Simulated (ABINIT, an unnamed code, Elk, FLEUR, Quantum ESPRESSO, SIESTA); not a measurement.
# One structure in several programs: NaBr (P1, 2 atoms in the cell)

Self-consistent single point, at a second geometry (atoms moved at random). First geometry:

```xyz
2
Lattice="0.0000 2.9645 2.9645 2.9645 0.0000 2.9645 2.9645 2.9645 0.0000" Properties=species:S:1:pos:R:3 pbc="T T T"
Na     0.0000     0.0000     0.0000
Br     2.9645     2.9645     2.9645
```

Second geometry:
```
CELL_PARAMETERS angstrom
      0.00000     2.96450     2.96450
      2.96450     0.00000     2.96450
      2.96450     2.96450     0.00000
ATOMIC_POSITIONS crystal
  Na 0.99763 0.00960 0.00264
  Br 0.50237 0.49040 0.49736
```

Shared settings, as the unnamed code writes them: kpoints.mp_grid.grid = 5 5 5; scf.occupations.method = fermi_dirac; scf.occupations.width = 0.0007 Ry. Potentials and cutoffs stand in the table.

```tsv
code	model	ΔF from the first geometry (meV/atom)	pressure (GPa)	largest force (eV/Å)	gap on the mesh (eV)	cutoff
unnamed code	PBE, default PAW files	2.3	1.23	0.110	4.222	default
ABINIT	PBE, PAW (JTH v2.0 PBE PAW)	2.6	1.13	0.112	4.214	816 eV
SIESTA	GGA PBE, numerical atomic orbitals DZP, PseudoDojo PBE standard norm-conserving potentials (rewritten from UPF to PSML)	4.3	1.07	0.175	4.323	grid 350 Ry
FLEUR	PBE, all-electron FLAPW (FLEUR), scalar-relativistic valence	2.3	–	0.113	4.369	Kmax 3.9 1/bohr
Elk	PBE, all-electron FP-LAPW, Elk's shipped species files, LAPW+lo basis	2.5	–	–	4.198	rgkmax 8
Quantum ESPRESSO	PBE, PseudoDojo standard norm-conserving (PBE) pseudopotentials	2.5	1.25	0.112	4.223	90 Ry
```

A dash marks a value that a program does not give, or that is left out as unsure.

Gaps are read on the mesh.

The spread over the programs that give each value: ΔF from the first geometry within 2.0 meV/atom; pressure within 0.18 GPa; largest force within 0.065 eV/Å; gap on the mesh within 0.171 eV.

SIESTA uses small atom-centred bases, whose incompleteness enters pressures, forces and empty levels differently from a plane-wave cutoff. FLEUR and Elk treat all electrons, but the usual bases taken here (sphere radii, linearisation, local orbitals, empty states) were not tested for convergence, so the values are no reference for the others. The unnamed code's pressure is given at a fixed set of plane waves, as the other plane-wave codes print theirs. In the gap, FLEUR (by 0.147) lies more than 0.12 eV from the median of the plane-wave programs.

The starting cell comes from a database of computed structures (which also holds hypothetical and non-ambient phases and stackings), without a prior relaxation at this level. Its lattice was rescaled by a random factor within 2.5 % of one. For this run, on top of that: atoms moved at random.

Left out of this page: GPAW and CP2K (unsound by tests on forces, stress, charge or solver warnings).

Keys are those of the unnamed code.
